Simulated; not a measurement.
**A short convergence ladder for LiCrS₂ (P3m1, 4 atoms in the cell)**

```yaml
crystal:
  lattice:
    - [3.48382, 0.00000, 0.00000]
    - [-1.74191, 3.01708, 0.00000]
    - [0.00000, 0.00000, 5.95347]
  atoms:
    - { symbol: Li, position: [0.00000, 0.00000, 0.50840] }
    - { symbol: Cr, position: [0.00000, 0.00000, 0.00000], spin: 3.0 }
    - { symbol: S, position: [0.66667, 0.33333, 0.77636] }
    - { symbol: S, position: [0.33333, 0.66667, 0.22364] }
```
(The spins are starting values, not results.)

Base method: LDA (PW92), default PAW files made with PBE (plane waves).

Base settings: basis.ecutwfc = 420 eV; kpoints.mp_grid.grid = 8 8 4; hamiltonian.xc = lda; hamiltonian.pseudopotentials = {kind: paw} (the program's default PAW files); magnetization.spin_polarized = true; scf.occupations.method = fermi_dirac; scf.occupations.width = 0.02 eV.

**The width of Fermi-Dirac smearing**

The mesh stays at the base's, so the ladder's end is converged at best in this setting alone.

At the base width the bands show a gap of about 0.3 eV on this mesh, so narrow widths do not call for a finer mesh here as they would in a metal.

Only quantities that move along the ladder and can be compared are tabulated; pressure and forces are left out.

The magnetic state is not the same in all runs: the moment shrinks as the width grows and is gone at 1 eV, so the energy steps between rows also hold the loss of magnetism.

| scf.occupations.width | free energy less the last step's (meV/atom) | energy extrapolated to zero width less the last step's (meV/atom) | net moment (μB/atom) |
|---|---|---|---|
| 1 eV | -924.23 | 6.76 | 0.000 |
| 0.5 eV | -173.45 | 79.12 | 0.365 |
| 0.2 eV | -8.35 | 6.52 | 0.712 |
| 0.1 eV | 0.00 | 0.00 | 0.744 |

Widest scf.occupations.width that holds the energy extrapolated to zero width within 2 meV/atom: not settled: the last two steps still differ by 6.5 meV/atom, over half the tolerance, so the ladder does not show it.

Widest scf.occupations.width that holds the net moment within 0.05 μB/atom: not settled: the last two steps still differ by 0.032 μB/atom, over half the tolerance, so the ladder does not show it.

Widest scf.occupations.width that holds the free energy within 5 meV/atom: not settled: the last two steps still differ by 8.4 meV/atom, over half the tolerance, so the ladder does not show it.

On the base run: the starting cell comes from a database of computed structures (which also holds hypothetical and non-ambient phases and stackings), without a prior relaxation at this level. Its lattice was rescaled by up to half a per cent. One atom was moved a little off its site on purpose. With one magnetic atom in the cell only a parallel order is possible. In the base run, with a pressure of about -6 GPa the cell is away from its equilibrium volume at this level. The program's pressure includes its estimate of the finite-basis (Pulay) stress.

Keys are those of the program.
